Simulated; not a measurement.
Consider a (110) superlattice of 6 layers of Ge and 2 of CuI (both in the zinc blende type), in-plane lattice that of CuI; the cell holds Ge12Cu2I2.

Level of theory: PBE (plane waves to 420 eV, PAW). Spin–orbit coupling is left out; PBE gaps are too small against experiment; with elements this heavy it can move edges by tenths of an eV. Its k-point mesh 7×5×2, Fermi–Dirac width 0.01 eV.

### Question
Predict its period and gap.

### Answer
The period is 16.43 Å, the in-plane lattice vector is 4.299 Å and the strain of bulk Ge held on this lattice, in plane and along the normal comes out as +5.53 %, then -2.19 %. The PBE gap of the superlattice over the mesh and listed points off it comes out as closed, bands overlapping by 0.3 eV.
